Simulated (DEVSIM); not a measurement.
System: abrupt In0.49Ga0.51P p-n junction, at 350 K.

| layer (left to right) | material | thickness (μm) | Nd (cm⁻³) | Na (cm⁻³) | τn (s) | τp (s) |
|---|---|---|---|---|---|---|
| 1 | In0.49Ga0.51P | 27.0 | - | 5.8e15 | 4.9e-8 | 4.9e-8 |
| 2 | In0.49Ga0.51P | 2.10 | 1.8e14 | - | 4.9e-8 | 4.9e-8 |

Left contact: ohmic. Right contact: ohmic. Voltage is applied to the left contact. Recombination: SRH at mid-gap, radiative. Mobility is constant in doping.

The device is made up for the run: typed textbook-type constants, with dimensions and the other settings drawn at random. Values at 300 K; Nc and Nv go as T^1.5, mobilities as T to minus their exponent, the gap by Varshni's rule with the affinity fixed.

| parameter | In0.49Ga0.51P |
|---|---|
| gap (eV) | 1.89 |
| affinity (eV) | 4 |
| permittivity | 11.8 |
| Nc (cm⁻³) | 9e17 |
| Nv (cm⁻³) | 1.3e19 |
| μn (cm²/Vs) | 1500 |
| μp (cm²/Vs) | 80 |
| T exponent of μn | 1.66 |
| T exponent of μp | 2 |
| B (cm³/s) | 1e-10 |
| Varshni α (eV/K) | 0.0005 |
| Varshni β (K) | 250 |

Model (solved in DEVSIM): 1D drift-diffusion, Boltzmann statistics, complete ionisation; no tunnelling, impact ionisation, image-force lowering or self-heating.

**Question.** Give the dark forward current.

**Answer.** 
(V (V), J (A/cm²)): (0.05, 5.2e-12); (0.15, 4.3e-11); (0.20, 1.1e-10); (0.30, 6.1e-10); (0.40, 3.5e-9); (0.50, 2.0e-8); (0.55, 4.8e-8); (0.65, 2.8e-7); (0.75, 1.7e-6); (0.80, 4.3e-6); (0.90, 3.1e-5); (1.00, 0.00029); (1.05, 0.00099); (1.15, 0.014); (1.25, 0.17); (1.35, 0.90); (1.40, 1.6); (1.50, 3.8); (1.60, 7.4); (1.65, 9.9); (1.75, 16); (1.85, 24); (1.90, 29); (2.00, 39); (2.10, 52); (2.20, 66); (2.25, 74); (2.35, 91)
